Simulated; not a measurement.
# Ba under a change: 5 layers

Take Ba in the bcc (W type) structure (space group Im-3m, No. 229; a = 5.020 Å) as the base. Axes: x, y, z lie along the cube axes.

The change: a free-standing slab of 5 layers (5 atoms, 1 a layer) is cut normal to [110], with 15 Å of vacuum and the in-plane cell held at bulk.

Computed with PBE (plane waves to 420 eV, PAW, without spin-orbit coupling), earlier PAW set. Γ-centred 11×11×1 mesh, Fermi–Dirac width 0.05 eV, for the changed cell.

| quantity | base | changed | shift |
|---|---|---|---|
| layer's space group (with vacuum) | – | Cmmm (No. 65) | – |
| shortest interatomic distance | 4.347 Å | 4.279 Å | -0.068 Å |
| band gap | zero | zero | – |
| excess energy per area of both faces (slab less bulk energy over the cell's area: twice a surface energy) (uncertain by up to 0.04 J/m²) | – | 0.62 J/m² | – |
| thickness between the outermost nuclei | – | 14.04 Å | – |

Final structure:

```xyz
5
Lattice="4.3474 0.0000 0.0000 -1.4491 4.0988 0.0000 0.0000 0.0000 29.1987" Properties=species:S:1:pos:R:3 pbc="T T T"
Ba     0.7246     1.0247     7.5777
Ba     2.1737     3.0741    11.0435
Ba     3.6229     5.1235    14.5994
Ba     5.0720     7.1729    18.1552
Ba     6.5212     9.2223    21.6210
```

Cost of the whole job for the changed cell (relaxation, final SCF and bands): roughly 4 core-minutes.

The excess energy carries the mismatch between the slab's and the bulk's meshes. No phonon test of stability was made.

The program is a first-principles code.
